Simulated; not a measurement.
## ZrSe2, element substitutions

The parent structure is ZrSe2 in the CdI2 type structure (space group P-3m1, No. 164; a = 3.7351 Å, c = 6.0315 Å).

Each row replaces one element on all its sites; cell and atoms are relaxed.

The values are results of PBE-D3(BJ), scalar-relativistic without spin-orbit coupling, not measurements.

```json
[
 {"case": "base", "band gap": "under 0.05 eV", "volume per atom": "24.29 Å³"},
 {"case": "Se → Mo", "band gap": "zero", "volume per atom": "17.59 Å³"},
 {"case": "Se → S", "band gap": "0.66 eV", "volume per atom": "21.81 Å³"},
 {"case": "Se → C", "band gap": "zero", "volume per atom": "9.49 Å³"},
 {"case": "Se → W", "band gap": "zero", "volume per atom": "17.86 Å³"}
]
```

Spin-orbit coupling, left out here, splits the Se p states at the top of ZrSe2's valence band, which matters for a gap this small; ZrW2 is a metal here, with no gap to shift. ZrMo2, ZrC2 and ZrW2 are hypothetical phases here, not tested for stability, and they don't keep the layered CdI2 type: ZrC2 relaxed to flat carbon layers between Zr layers (P6/mmm, No. 191), and ZrMo2 and ZrW2 collapsed to dense structures with short Mo–Mo and W–W bonds. All five were run without spin polarisation. The D3 term's C6 switches between coordination references near this geometry, which can add small steps to energies. A zero or small gap at this level can be the functional's error rather than a property of the material.
